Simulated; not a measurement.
Starting geometry of a relaxation of a model of amorphous Si29O58 on monolayer 1H MoS2 (0001), as a machine-learned potential (CHGNet) left it. It is a model cell: composition and starting density were chosen by hand.

```yaml
crystal:
  lattice:
    - [9.55396, 0.00000, 0.00000]
    - [0.00000, 11.03196, 0.00000]
    - [0.00000, 0.00000, 20.24519]
  atoms:
    - { symbol: Mo, position: [0.99952, 0.16724, 0.09290] }
    - { symbol: Mo, position: [0.16613, 0.41609, 0.09225] }
    - { symbol: Mo, position: [0.00034, 0.66698, 0.09347] }
    - { symbol: Mo, position: [0.16672, 0.91668, 0.09322] }
    - { symbol: Mo, position: [0.33392, 0.16709, 0.09285] }
    - { symbol: Mo, position: [0.49995, 0.41666, 0.09276] }
    - { symbol: Mo, position: [0.33302, 0.66637, 0.09284] }
    - { symbol: Mo, position: [0.49989, 0.91698, 0.09348] }
    - { symbol: Mo, position: [0.66769, 0.16665, 0.09341] }
    - { symbol: Mo, position: [0.83408, 0.41619, 0.09286] }
    - { symbol: Mo, position: [0.66595, 0.66682, 0.09379] }
    - { symbol: Mo, position: [0.83387, 0.91778, 0.09390] }
    - { symbol: S, position: [0.16720, 0.08323, 0.01573] }
    - { symbol: S, position: [0.99987, 0.33173, 0.01550] }
    - { symbol: S, position: [0.16637, 0.58365, 0.01546] }
    - { symbol: S, position: [0.99980, 0.83360, 0.01590] }
    - { symbol: S, position: [0.50066, 0.08357, 0.01598] }
    - { symbol: S, position: [0.33404, 0.33339, 0.01515] }
    - { symbol: S, position: [0.49998, 0.58351, 0.01563] }
    - { symbol: S, position: [0.33303, 0.83317, 0.01587] }
    - { symbol: S, position: [0.83285, 0.08319, 0.01560] }
    - { symbol: S, position: [0.66654, 0.33318, 0.01568] }
    - { symbol: S, position: [0.83270, 0.58425, 0.01697] }
    - { symbol: S, position: [0.66618, 0.83366, 0.01679] }
    - { symbol: S, position: [0.16753, 0.08388, 0.17028] }
    - { symbol: S, position: [0.00068, 0.33383, 0.17038] }
    - { symbol: S, position: [0.16693, 0.58240, 0.17013] }
    - { symbol: S, position: [0.00090, 0.83331, 0.17061] }
    - { symbol: S, position: [0.49995, 0.08407, 0.17047] }
    - { symbol: S, position: [0.33305, 0.33357, 0.16999] }
    - { symbol: S, position: [0.49914, 0.58272, 0.17052] }
    - { symbol: S, position: [0.33312, 0.83300, 0.17016] }
    - { symbol: S, position: [0.83645, 0.08510, 0.16959] }
    - { symbol: S, position: [0.66677, 0.33396, 0.17029] }
    - { symbol: S, position: [0.83351, 0.58282, 0.17039] }
    - { symbol: S, position: [0.66645, 0.83339, 0.17035] }
    - { symbol: Si, position: [0.36018, 0.98494, 0.81623] }
    - { symbol: Si, position: [0.00540, 0.54320, 0.41059] }
    - { symbol: Si, position: [0.28256, 0.11767, 0.49886] }
    - { symbol: Si, position: [0.80556, 0.43099, 0.61704] }
    - { symbol: Si, position: [0.42373, 0.19497, 0.72779] }
    - { symbol: Si, position: [0.30538, 0.85363, 0.48586] }
    - { symbol: Si, position: [0.06862, 0.91570, 0.80565] }
    - { symbol: Si, position: [0.20372, 0.37052, 0.48179] }
    - { symbol: Si, position: [0.41080, 0.93783, 0.67244] }
    - { symbol: Si, position: [0.82410, 0.02722, 0.74482] }
    - { symbol: Si, position: [0.89333, 0.76957, 0.37879] }
    - { symbol: Si, position: [0.65631, 0.39517, 0.74881] }
    - { symbol: Si, position: [0.86933, 0.91630, 0.60908] }
    - { symbol: Si, position: [0.43419, 0.89498, 0.36079] }
    - { symbol: Si, position: [0.48924, 0.40850, 0.41266] }
    - { symbol: Si, position: [0.22533, 0.25802, 0.61774] }
    - { symbol: Si, position: [0.62666, 0.88051, 0.82422] }
    - { symbol: Si, position: [0.98870, 0.58606, 0.71548] }
    - { symbol: Si, position: [0.87319, 0.71273, 0.84000] }
    - { symbol: Si, position: [0.62218, 0.76065, 0.60098] }
    - { symbol: Si, position: [0.50189, 0.13182, 0.39892] }
    - { symbol: Si, position: [0.63268, 0.56005, 0.51057] }
    - { symbol: Si, position: [0.92843, 0.44434, 0.83689] }
    - { symbol: Si, position: [0.66247, 0.65702, 0.73901] }
    - { symbol: Si, position: [0.72384, 0.97134, 0.34556] }
    - { symbol: Si, position: [0.91060, 0.18012, 0.63095] }
    - { symbol: Si, position: [0.12933, 0.82152, 0.66283] }
    - { symbol: Si, position: [0.18073, 0.73428, 0.36935] }
    - { symbol: Si, position: [0.72311, 0.56854, 0.37399] }
    - { symbol: O, position: [0.57456, 0.49525, 0.35839] }
    - { symbol: O, position: [0.66773, 0.66871, 0.66065] }
    - { symbol: O, position: [0.21756, 0.98323, 0.48465] }
    - { symbol: O, position: [0.80439, 0.01244, 0.28162] }
    - { symbol: O, position: [0.39387, 0.04258, 0.35621] }
    - { symbol: O, position: [0.18800, 0.22490, 0.46373] }
    - { symbol: O, position: [0.88641, 0.05791, 0.58577] }
    - { symbol: O, position: [0.81301, 0.89003, 0.40173] }
    - { symbol: O, position: [0.68295, 0.63043, 0.44536] }
    - { symbol: O, position: [0.84397, 0.67240, 0.75405] }
    - { symbol: O, position: [0.07193, 0.21750, 0.64527] }
    - { symbol: O, position: [0.84693, 0.29581, 0.59128] }
    - { symbol: O, position: [0.10312, 0.90324, 0.72780] }
    - { symbol: O, position: [0.36441, 0.12863, 0.79541] }
    - { symbol: O, position: [0.58537, 0.88049, 0.32753] }
    - { symbol: O, position: [0.94223, 0.01485, 0.80375] }
    - { symbol: O, position: [0.54805, 0.28233, 0.75655] }
    - { symbol: O, position: [0.59533, 0.53274, 0.76741] }
    - { symbol: O, position: [0.79692, 0.38243, 0.79270] }
    - { symbol: O, position: [0.93096, 0.50606, 0.65500] }
    - { symbol: O, position: [0.28365, 0.13937, 0.57837] }
    - { symbol: O, position: [0.27737, 0.87310, 0.63372] }
    - { symbol: O, position: [0.31840, 0.28225, 0.68462] }
    - { symbol: O, position: [0.75755, 0.83110, 0.56951] }
    - { symbol: O, position: [0.53577, 0.87028, 0.63400] }
    - { symbol: O, position: [0.86454, 0.57845, 0.86866] }
    - { symbol: O, position: [0.83724, 0.15461, 0.70387] }
    - { symbol: O, position: [0.68068, 0.40672, 0.66934] }
    - { symbol: O, position: [0.86240, 0.47755, 0.37984] }
    - { symbol: O, position: [0.20565, 0.95759, 0.84721] }
    - { symbol: O, position: [0.54312, 0.66647, 0.55048] }
    - { symbol: O, position: [0.76315, 0.51745, 0.55639] }
    - { symbol: O, position: [0.65882, 0.08051, 0.39360] }
    - { symbol: O, position: [0.58703, 0.76930, 0.77384] }
    - { symbol: O, position: [0.01874, 0.84627, 0.60360] }
    - { symbol: O, position: [0.44534, 0.12872, 0.47559] }
    - { symbol: O, position: [0.32438, 0.42867, 0.43329] }
    - { symbol: O, position: [0.55986, 0.43297, 0.48622] }
    - { symbol: O, position: [0.50212, 0.27508, 0.37911] }
    - { symbol: O, position: [0.44802, 0.86625, 0.44120] }
    - { symbol: O, position: [0.22721, 0.37121, 0.56377] }
    - { symbol: O, position: [0.02144, 0.78263, 0.83495] }
    - { symbol: O, position: [0.75670, 0.81234, 0.86326] }
    - { symbol: O, position: [0.37840, 0.90417, 0.74903] }
    - { symbol: O, position: [0.06364, 0.44954, 0.46658] }
    - { symbol: O, position: [0.67773, 0.00232, 0.78423] }
    - { symbol: O, position: [0.94682, 0.67537, 0.43877] }
    - { symbol: O, position: [0.48772, 0.93032, 0.86324] }
    - { symbol: O, position: [0.31700, 0.79682, 0.33245] }
    - { symbol: O, position: [0.82842, 0.91948, 0.68848] }
    - { symbol: O, position: [0.03510, 0.50516, 0.77730] }
    - { symbol: O, position: [0.20938, 0.75093, 0.44957] }
    - { symbol: O, position: [0.99837, 0.36022, 0.88813] }
    - { symbol: O, position: [0.04257, 0.80868, 0.34359] }
    - { symbol: O, position: [0.10699, 0.68019, 0.68864] }
    - { symbol: O, position: [0.78640, 0.68401, 0.33224] }
    - { symbol: O, position: [0.45950, 0.08133, 0.67640] }
    - { symbol: O, position: [0.13655, 0.58814, 0.36102] }
```

The numbers are results of PBE, scalar-relativistic without spin-orbit coupling (plane waves to 420 eV, PAW), not measurements. Sampling: the zone centre alone; Fermi-Dirac width 0.05 eV; no spin polarisation; no dispersion correction, though dispersion matters for how the sheet and the glass hold together. One k-point is coarse where levels lie close to the Fermi energy, as here: forces can move by some tenths of an eV/Å on a denser mesh. The cell is held.

Neighbours within Mo-Mo 3.04 Å, Mo-S 2.67 Å, Mo-Si 2.74 Å, Mo-O 2.42 Å, S-S 2.46 Å, S-Si 2.53 Å, S-O 2.05 Å, Si-Si 2.60 Å, Si-O 2.00 Å, O-O 1.58 Å count as bonded. Two cations that share two anions don't count as bonded, nor two that share one unless they lie closer than Mo-Mo 2.95 Å, Mo-S 2.60 Å, Mo-Si 2.66 Å, S-S 2.25 Å, S-Si 2.31 Å, Si-Si 2.38 Å.

Question: What does the relaxation do?

Answer: The energy falls by 5 meV/atom in 15 steps, and the largest force component goes from 0.73 to 0.030 eV/Å. The run converged. Stress components of up to 1.7 GPa stay. Mean coordination at one set of cut-offs (metal atoms count anions alone where O, N, F or Cl are present; crystal and film together): Mo 0.00 to 0.00 (only O is counted for Mo; its six S neighbours stay), S 3.00 to 3.00, Si 3.97 to 3.97, O 1.98 to 1.98. A later run seeded with moments kept them and lay lower, so this end isn't the lowest state found.

Question: How do the atoms move (Å, apart from the cell's own change and a common shift)?

Answer: 
```tsv
atom	dx	dy	dz
S35	0.15	1.25	-0.02
S14	0.15	1.24	0.01
S27	0.14	1.24	-0.01
S31	0.16	1.24	-0.03
S28	0.14	1.24	-0.02
S13	0.13	1.24	-0.01
S24	0.15	1.23	-0.04
S17	0.14	1.23	-0.02
S21	0.15	1.23	0.00
S16	0.14	1.23	-0.01
S32	0.15	1.23	-0.02
S20	0.14	1.23	-0.01
S36	0.14	1.23	-0.04
Mo3	0.15	1.23	-0.02
Mo11	0.15	1.23	-0.04
S18	0.14	1.23	0.01
Mo2	0.15	1.23	0.02
S22	0.15	1.23	0.00
Mo4	0.14	1.23	-0.02
Mo10	0.15	1.22	0.00
S30	0.15	1.22	0.00
Mo7	0.15	1.22	-0.01
Mo6	0.15	1.22	0.00
Mo8	0.15	1.22	-0.04
S34	0.15	1.22	-0.01
S25	0.14	1.22	-0.01
S26	0.14	1.22	0.00
S15	0.15	1.22	0.00
S19	0.15	1.22	-0.01
S23	0.17	1.22	-0.02
Mo9	0.14	1.22	-0.01
Mo1	0.15	1.22	0.00
S29	0.14	1.22	-0.02
Mo5	0.14	1.22	-0.01
Mo12	0.13	1.21	-0.02
S33	0.11	1.20	0.01
O119	-0.14	-0.65	-0.23
O121	-0.13	-0.64	-0.12
O73	-0.10	-0.63	-0.09
Si47	-0.12	-0.61	-0.16
O66	-0.04	-0.64	-0.01
O101	-0.08	-0.63	0.04
Si65	-0.05	-0.62	-0.05
O98	-0.10	-0.60	0.01
O94	-0.03	-0.60	-0.07
O104	-0.12	-0.59	0.07
Si64	-0.13	-0.57	-0.16
O112	-0.07	-0.58	-0.16
Si57	-0.09	-0.60	0.03
O105	-0.12	-0.58	-0.07
O123	-0.03	-0.59	-0.08
Si38	-0.04	-0.58	-0.09
O74	-0.03	-0.58	-0.06
Si51	-0.04	-0.58	0.04
Si42	-0.17	-0.52	-0.18
Si50	-0.08	-0.56	-0.10
O70	-0.10	-0.56	0.00
Si61	-0.07	-0.56	-0.04
O114	-0.10	-0.54	-0.10
O118	-0.08	-0.55	0.01
O80	-0.09	-0.53	-0.11
O90	-0.11	-0.54	-0.01
O68	-0.10	-0.53	0.06
O117	-0.19	-0.48	-0.14
O86	-0.09	-0.52	0.03
Si39	-0.08	-0.52	0.04
O69	0.01	-0.52	0.05
O110	-0.04	-0.52	-0.04
O108	-0.12	-0.51	0.07
O71	-0.05	-0.52	0.03
O103	-0.02	-0.52	0.03
Si44	-0.05	-0.52	0.02
Si58	0.01	-0.52	-0.02
O106	-0.08	-0.51	0.02
O100	-0.09	-0.50	0.09
O102	-0.03	-0.51	0.05
O113	-0.08	-0.50	0.02
O122	-0.03	-0.51	0.02
Si52	-0.04	-0.50	0.04
O76	-0.01	-0.49	0.12
Si45	-0.06	-0.50	0.02
Si55	-0.07	-0.48	0.11
O75	-0.06	-0.49	0.09
O97	0.01	-0.50	-0.01
O91	-0.03	-0.47	0.13
O109	-0.07	-0.49	0.02
Si41	-0.01	-0.49	0.01
O96	0.04	-0.49	-0.03
Si53	-0.07	-0.48	0.03
O88	0.01	-0.49	-0.01
Si59	-0.05	-0.47	0.07
O79	-0.03	-0.48	0.00
Si37	-0.07	-0.47	0.02
O87	-0.10	-0.47	0.03
O93	-0.04	-0.48	-0.01
O82	-0.01	-0.48	0.00
Si63	-0.08	-0.46	0.08
Si54	-0.03	-0.46	0.09
Si56	-0.02	-0.47	-0.01
O111	-0.07	-0.46	0.06
O120	-0.04	-0.46	0.09
O78	-0.08	-0.45	0.07
O81	-0.09	-0.45	0.05
Si62	-0.02	-0.45	0.08
Si46	-0.08	-0.45	0.05
Si43	-0.08	-0.44	0.08
O116	-0.03	-0.45	0.09
O92	-0.07	-0.45	0.05
O83	-0.07	-0.45	-0.05
O115	-0.10	-0.44	0.04
O72	0.00	-0.45	0.07
Si60	-0.03	-0.45	-0.01
O99	-0.04	-0.45	-0.02
Si48	-0.04	-0.45	-0.01
Si49	-0.06	-0.45	0.06
O107	-0.10	-0.42	0.12
O67	0.03	-0.45	-0.01
O95	-0.06	-0.44	0.04
Si40	-0.01	-0.44	0.04
O77	0.06	-0.43	0.06
O85	-0.05	-0.42	0.07
O84	-0.05	-0.39	0.00
O89	-0.06	-0.39	0.00
```
